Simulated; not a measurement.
# A computed series for TiNi: response to strain and stress

The reference is TiNi in the orthorhombic Cmcm (B33) structure, which calculations favour, not the observed B19′ martensite or B2 austenite (4 atoms a cell; not spin-polarised; relaxed with 0.1 eV smearing).

```yaml
crystal:
  lattice:
    - [2.88426, 0.00000, 0.00003]
    - [0.00000, 3.97343, 0.00000]
    - [-1.44117, 0.00000, 4.64052]
  atoms:
    - { symbol: Ti, position: [0.64336, 0.75000, 0.78684] }
    - { symbol: Ti, position: [0.35664, 0.25000, 0.21316] }
    - { symbol: Ni, position: [0.91552, 0.75000, 0.33094] }
    - { symbol: Ni, position: [0.08448, 0.25000, 0.66906] }
```

Cartesian axes are those of the cell as printed.

Atoms relax in every strained cell; under biaxial strain the out-of-plane vector relaxes, under stress the whole cell.

The values are results of Kohn–Sham DFT with the PBEsol functional, run with PAW and 420 eV plane waves, no spin-orbit coupling, not measurements.

Notes on the quantities. energy relative to the base: free energy F.

```csv
case,largest internal atomic displacement,pressure,energy relative to the base,shortest interatomic distance
base,–,0.0 GPa,0 meV/atom,2.515 Å
"biaxial strain +1.13 %, plane normal [001]",–,-1.7 GPa,–,2.501 Å
isotropic strain −1.04 %,(withheld),(withheld),(withheld),2.489 Å
isotropic strain −0.95 %,0.006 Å,5.2 GPa,+5.9 meV/atom,2.492 Å
uniaxial strain ε_zz = −1.86 %,0.003 Å,3.5 GPa,+4.0 meV/atom,2.472 Å
uniaxial strain ε_zz = +4.48 %,0.012 Å,-6.7 GPa,+20 meV/atom,2.520 Å
```

Task: Fill in the withheld entries from the trend.

Result: 
- isotropic strain −1.04 %, largest internal atomic displacement: 0.007 Å
- isotropic strain −1.04 %, pressure: 5.7 GPa
- isotropic strain −1.04 %, energy relative to the base: +7.1 meV/atom

The k-mesh was 20 × 14 × 12, Γ-centred. The base relaxed to Cmcm from a monoclinic P2_1/m start; the strained cells started in Cmcm, so their stability against lower symmetry is untested. Starting moments died away for the base; a magnetic solution may still exist. No spin polarisation for TiNi.
